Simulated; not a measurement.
Starting geometry of a relaxation of a model of amorphous Si30O60 on monolayer 1H MoS2 (0001), as an ab initio quench left it, thermal displacements of the oxide included, with the MoS2 sheet still at its ideal sites (the thermostat lags, so the frame can be far hotter than the set 300 K). It is a model cell: composition and starting density were chosen by hand.

```
Mo2O10S4Si5
1.0
    9.55400     0.00000     0.00000
    0.00000    11.03200     0.00000
    0.00000     0.00000    20.72031
Mo S Si O
12 24 30 60
Cartesian
  0.00000   1.83900   1.86300
  1.59200   4.59700   1.86300
  0.00000   7.35500   1.86300
  1.59200  10.11300   1.86300
  3.18500   1.83900   1.86300
  4.77700   4.59700   1.86300
  3.18500   7.35500   1.86300
  4.77700  10.11300   1.86300
  6.36900   1.83900   1.86300
  7.96200   4.59700   1.86300
  6.36900   7.35500   1.86300
  7.96200  10.11300   1.86300
  1.59200   0.91900   0.30000
  0.00000   3.67700   0.30000
  1.59200   6.43500   0.30000
  0.00000   9.19300   0.30000
  4.77700   0.91900   0.30000
  3.18500   3.67700   0.30000
  4.77700   6.43500   0.30000
  3.18500   9.19300   0.30000
  7.96200   0.91900   0.30000
  6.36900   3.67700   0.30000
  7.96200   6.43500   0.30000
  6.36900   9.19300   0.30000
  1.59200   0.91900   3.42500
  0.00000   3.67700   3.42500
  1.59200   6.43500   3.42500
  0.00000   9.19300   3.42500
  4.77700   0.91900   3.42500
  3.18500   3.67700   3.42500
  4.77700   6.43500   3.42500
  3.18500   9.19300   3.42500
  7.96200   0.91900   3.42500
  6.36900   3.67700   3.42500
  7.96200   6.43500   3.42500
  6.36900   9.19300   3.42500
  8.48186   0.71851  15.15024
  0.90869   2.16205   8.13217
  5.04135   8.11572  10.34972
  7.29622   8.40655   8.63926
  0.73167   7.83760  17.04825
  1.59929   7.86099  14.05123
  1.07490  10.86605  13.12050
  0.77872   5.13615  13.31021
  8.22890  10.35727  17.04907
  4.47153  10.41338  15.22486
  3.55615   0.90724  12.79890
  1.07936   8.57256   6.91495
  7.62129   3.45995  10.78091
  5.49963  10.56645   8.50715
  2.18751  10.07956  10.80001
  8.86915  10.61561   8.18493
  2.27976   7.26083   9.73348
  8.48500   4.12294   7.06677
  4.97504   7.90482  13.60706
  2.80261  10.93403   7.58302
  7.05053   1.89131   8.27360
  5.28122   3.59703  12.55829
  7.88610   3.31049  13.69569
  8.16867   5.41522  17.70065
  0.72468   4.50747  10.35655
  3.58649   8.57748  17.19718
  5.31024  10.96658  18.17061
  3.51561   5.38853  14.08490
  5.45928   6.30154  15.93942
  8.97280   6.43832   6.93087
  6.52926   7.58113   9.87567
  6.37346   9.48413   7.79167
  2.36567   1.48733   7.52200
  4.69968   0.89480   4.91999
  3.88177   7.16790   9.75647
  9.41175   6.54890  17.55962
  1.99244   1.13420  13.31284
  0.80266  10.61574  11.56351
  7.94453   7.36689   7.64642
  5.04514   9.63835   9.82963
  1.69615   7.66892   8.25289
  1.63438   9.35746  13.58917
  9.45467   5.15256   8.00685
  9.28363   0.61608  16.58827
  1.01903   4.40594  11.93155
  9.31588   9.17829  17.25900
  7.04304   3.34023   7.46491
  9.24528   0.24806  13.76545
  9.50396   2.85819   6.91346
  4.37117  10.83457   7.42376
  4.47698   5.00565  15.38230
  3.25385   7.08914  14.00472
  7.78948   2.35074   9.64255
  8.65769   4.59797  10.40942
  0.81916   6.77544  13.09941
  8.08007   2.77792  12.22032
  5.28918   9.30434  14.38991
  5.23526   0.16604  16.46279
  1.15122   3.23135   9.38152
  3.40219  10.80143  11.68890
  2.05748   8.44970  10.98856
  0.91915   7.69895  15.44989
  3.19453   9.49364  15.83121
  4.32413   0.36343  14.03537
  8.93470   4.56254  13.87913
  0.26260   0.78339   8.68831
  7.00966  10.53419  18.15945
  2.13000   7.87465  17.68917
  4.50319   7.31896  16.68922
  4.09872   4.72146  12.73589
  1.97469   4.86312  14.45884
  6.89987   5.95992  16.64714
  1.45585   5.90705  10.08256
  4.38773   9.43052  18.22914
  0.55496   7.26863   6.06257
  4.34081   2.20300  12.21486
  5.71356   1.16469   8.92724
  2.28772  10.42157   9.15503
  6.02302   4.02060  11.12843
  8.23898   5.29495   5.93190
  2.30660   9.75484   6.65477
  8.32704   9.50274   9.36651
  9.33068   9.65036   6.96567
  8.19222   2.31622  14.88424
  7.41975  10.62615  15.58301
  1.60708   1.02828   4.89195
  7.70620   0.63063   7.55317
  5.87333   6.79027  14.28310
  4.99298   8.23965  12.05088
  6.24283   3.62191  13.89558
```

These are PBE, scalar-relativistic without spin-orbit coupling (plane waves to 420 eV, PAW) values and carry that method's errors. Sampling: the zone centre alone; Fermi-Dirac width 0.05 eV; no spin polarisation. The cell is held.

Neighbours within Mo-Mo 3.04 Å, Mo-S 2.67 Å, Mo-Si 2.74 Å, Mo-O 2.42 Å, S-S 2.46 Å, S-Si 2.53 Å, S-O 2.05 Å, Si-Si 2.60 Å, Si-O 1.98 Å, O-O 1.58 Å count as bonded. Two atoms other than O that share two O atoms don't count as bonded, nor two that share one unless they lie closer than Mo-Mo 2.95 Å, Mo-S 2.60 Å, Mo-Si 2.66 Å, S-S 2.25 Å, S-Si 2.31 Å, Si-Si 2.38 Å.

**Question.** What does the relaxation do?

**Answer.** The energy falls by 48 meV/atom in 20 steps, and the largest force component goes from 4.39 to 0.014 eV/Å. Self-consistency was reached. Stress components of up to 1.9 GPa stay. Mean coordination at one set of cut-offs (metal atoms count anions alone where O, N, F or Cl are present; crystal and film together): S 3.08 to 3.08, Si 3.90 to 3.90, O 1.98 to 1.98. A later run seeded with moments lost them.

**Question.** Which 6 atoms move most, and how (Å, apart from the cell's own change and a common shift)?

**Answer.** The MoS2 sheet slides as a whole against the oxide, so its other atoms move by nearly as much as those listed.
```csv
atom,dx,dy,dz
O121,0.29,-0.54,-0.08
O103,0.22,-0.52,0.00
O122,-0.51,0.09,-0.19
S25,-0.45,0.17,-0.21
S29,-0.42,0.19,-0.21
Mo1,-0.45,0.18,-0.14
```
